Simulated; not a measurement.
Consider Ti in the hcp (Mg type) structure (space group P6_3/mmc, No. 194; relaxed with 0.1 eV smearing).

```
Ti
1.0
    2.93978     0.00000     0.00000
   -1.46989     2.54592     0.00000
    0.00000     0.00000     4.65400
Ti
2
Direct
  0.66667   0.33333   0.75000
  0.33333   0.66667   0.25000
```

Cartesian axes are those of the cell as printed.

Calculations: PBE/PAW, no spin-orbit coupling.

Perturbation: the cell is stretched by 1.00 % along x with no lateral relaxation, atoms relaxed at fixed cell.

Problem. Predict the stress tensor and what it implies for the stiffness.

Solution. Stress of the strained cell less that of the base (GPa, compression positive):
```
   -1.5     0.0     0.0
    0.0    -1.0     0.0
    0.0     0.0    -0.8
```

Then −Δσ_ii/ε with ε = 0.0100 gives relaxed-ion elastic constants: C11 ≈ 153 GPa, C12 ≈ 96 GPa and C13 ≈ 75 GPa.

Stability against distortions was not tested. The final runs are not spin-polarised.
